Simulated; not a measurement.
Sensitivity of a calculation on LaF₃ (P6_3/mmc, 8 atoms in the cell) to its settings

```xyz
8
Lattice="4.0928 0.0000 0.0000 -2.0464 3.5445 0.0000 0.0000 0.0000 7.2562" Properties=species:S:1:pos:R:3 pbc="T T T"
La     0.0000     2.3630     1.8140
La     2.0464     1.1815     5.4421
F      0.0000     0.0000     1.8140
F      0.0000     0.0000     5.4421
F      0.0000     2.3630     4.1360
F      2.0464     1.1815     0.5079
F      0.0000     2.3630     6.7483
F      2.0464     1.1815     3.1202
```

Base run A: PBEsol, default PAW files made with PBE, self-consistent single point.

Its settings: basis.ecutwfc = 420 eV; kpoints.mp_grid.grid = 8 8 4; hamiltonian.xc = pbesol; hamiltonian.pseudopotentials = {kind: paw} (the program's default PAW files); scf.occupations.method = cold; scf.occupations.width = 0.1 eV.

The starting cell comes from a database of published, mostly measured structures (it also holds non-ambient and calculated ones), without a prior relaxation at this level. It is an early, idealised small-cell model of LaF₃ (tysonite), whose accepted structure is a larger trigonal cell (P-3c1), so the gap and forces here are those of the idealised model. Its lattice was rescaled by a random factor within 2.5 % of one. In the base run, with a pressure of about 4 GPa the cell is away from its equilibrium volume at this level. The program's pressure includes its estimate of the finite-basis (Pulay) stress.

ΔF is the free energy per atom less that of run A. A dash stands where there is no value to compare (another energy zero or no entropy term, no result, no spin, no clean gap, or a mesh too coarse for one). Total energies depend on the potentials, the functional and any Hubbard or dispersion term, so they are compared only between runs that share all of them.

Run A gave: pressure (GPa) 4.23; largest force (eV/Å) 0.826; gap on the mesh (eV) 6.285; k-points 30; valence electrons 64.

Runs:
- B: crystal.symmetry.detect: default → false
- C: 1 x 2 x 1 supercell, mesh divided to match; kpoints.mp_grid.grid: 8 8 4 → 8 4 4
- D: magnetization.noncollinear: default → true; magnetization.spin_orbit: default → true [PBEsol with spin-orbit coupling]
- E: kpoints.mp_grid.grid: 8 8 4 → 9 9 5
- F: scf.mixing.preconditioner: default (the program chose Resta) → kerker; scf.mixing.q_tf: default → 0.2
- G: scf.mixing.algorithm: default (the program chose MSR1) → anderson; scf.mixing.beta: default → 0.3
- H: scf.mixing.algorithm: default (the program chose MSR1) → broyden

Q: What does run D change against A?

A: The pressure stays at 4.23 GPa, the largest force moves little (0.826 to 0.825 eV/Å) and the gap on the mesh goes from 6.285 to 6.194 eV.

| run | ΔF (meV/atom) | pressure (GPa) | largest force (eV/Å) | gap on the mesh (eV) | k-points | valence electrons |
|---|---|---|---|---|---|---|
| A | 0.00 | 4.23 | 0.826 | 6.285 | 30 | 64 |
| B | 0.00 | 4.23 | 0.826 | 6.285 | 132 | 64 |
| C | 0.00 | 4.23 | 0.826 | 6.285 | 39 | 128 |
| D | – | 4.23 | 0.825 | 6.194 | 30 | 64 |
| E | 0.01 | 4.23 | 0.826 | 6.280 | 36 | 64 |
| F | 0.00 | 4.23 | 0.826 | 6.285 | 30 | 64 |
| G | 0.00 | 4.23 | 0.826 | 6.285 | 30 | 64 |
| H | 0.00 | 4.23 | 0.826 | 6.285 | 30 | 64 |

Keys are those of the program.
